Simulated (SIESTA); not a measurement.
Worked example: self-consistent single point of a sheet of TiSe2 (3 atoms in the cell) in SIESTA.

Method of the run: SIESTA with GGA PBE, numerical atomic orbitals DZP, PseudoDojo PBE standard norm-conserving potentials (rewritten from UPF to PSML).

The change in words: lattice scaled in the plane by 0.98. Reference geometry:
```
CELL_PARAMETERS angstrom
      3.61602     0.00000     0.00000
     -1.80801     3.13156     0.00000
      0.00000     0.00000    16.94002
ATOMIC_POSITIONS crystal
  Ti 0.01878 0.00239 0.49714
  Se 0.34352 0.64962 0.58734
  Se 0.63770 0.34799 0.41552
```

Reference input (self-consistent single point, DFT, GGA PBE, numerical atomic orbitals DZP, PseudoDojo PBE standard norm-conserving potentials (rewritten from UPF to PSML)): XC.functional = GGA; XC.authors = PBE; potentials = PseudoDojo PBE standard; PAO.BasisSize = DZP; PAO.EnergyShift = 0.01 Ry; MeshCutoff = 350 Ry; kgrid.MonkhorstPack = 6 6 1; OccupationFunction = MP; OccupationMPOrder = 0; ElectronicTemperature = 580.23 K; MaxSCFIterations = 150; SCF.Mixer.Method = Pulay. This run's input differs from it in these lines:

```diff
@@ -12,4 +12,4 @@
 %block LatticeVectors
-     3.616017000    0.000000000    0.000000000
-    -1.808009000    3.131563000    0.000000000
+     3.543697000    0.000000000    0.000000000
+    -1.771849000    3.068932000    0.000000000
      0.000000000    0.000000000   16.940023000
```

Output, abridged:

```
        iscf     Eharris(eV)        E_KS(eV)     FreeEng(eV)     dDmax    Ef(eV) dHmax(eV)
   scf:    1    -8193.063302    -8206.708922    -8206.708922  1.631468 -3.638405 17.116986
   scf:    2    -8208.234171    -8211.595464    -8211.596834  0.366638 -5.023919  4.246183
   scf:    3    -8211.940076    -8212.201463    -8212.203117  0.107496 -4.622660  1.695544
   scf:    4    -8212.308761    -8212.278057    -8212.279824  0.039583 -4.681169  0.752883
   scf:    5    -8212.305251    -8212.302165    -8212.304092  0.035420 -4.724119  0.481133
   [... 7 lines left out ...]
   scf:   13    -8212.312519    -8212.312495    -8212.314411  0.000164 -4.711759  0.060301
   scf:   14    -8212.312571    -8212.312560    -8212.314491  0.001143 -4.715728  0.005611
   scf:   15    -8212.312558    -8212.312560    -8212.314492  0.000116 -4.716145  0.000240
   scf:   16    -8212.312560    -8212.312560    -8212.314492  0.000005 -4.716126  0.000067
SCF Convergence by DM+H criterion
max |DM_out - DM_in|         :     0.0000052963
max |H_out - H_in|      (eV) :     0.0000669537
SCF cycle converged after 16 iterations

Using DM_out to compute the final energy and forces

siesta: E_KS(eV) =            -8212.3126

siesta: E_KS - E_eggbox =     -8212.3126

siesta: Atomic forces (eV/Ang):
     1   -0.527198   -0.186528    1.184805
     2   -0.501696    0.327511    0.811032
     3    1.030234   -0.138320   -1.999061
   Tot    0.001339    0.002663   -0.003225
   Max    1.999061
   Res    0.931545    sqrt( Sum f_i^2 / 3N )
   Max    1.999061    constrained

Stress tensor Voigt[x,y,z,yz,xz,xy] (kbar):      -18.58      -24.89      -35.08       -6.03       19.02      -10.27
(Free)E + p*V (eV/cell)    -8209.3038
Target enthalpy (eV/cell)    -8212.3145

   [... lines left out ...]
siesta: FreeEng =     -8212.314492
   [... lines left out ...]

siesta: Cell volume =        184.228935 Ang**3

siesta: Pressure (static):
siesta:                Solid            Molecule  Units
siesta:           0.00017799          0.00005717  Ry/Bohr**3
siesta:           0.01634199          0.00524929  eV/Ang**3
siesta:          26.18275927          8.41028871  kBar

siesta: Electric dipole (a.u.)  =   -0.000000    0.000000   -0.051305
siesta: Electric dipole (Debye) =   -0.000000    0.000000   -0.130405
```

The run converged in 16 iterations. Against the reference run the free energy rises by 22.5 meV/atom and the largest force goes from 1.723 to 2.253 eV/Å.

The starting cell was generated: these elements placed on a structure prototype, without a prior relaxation; it need not be a known phase or ordering of this composition. Its atoms were displaced at random. For this run, on top of that: lattice scaled in the plane by 0.98. Spin polarisation is off, so a magnetic state, if there is one, cannot be reached. Values carry the incompleteness of an atom-centred basis. Forces in this geometry exceed 1 eV/Å.
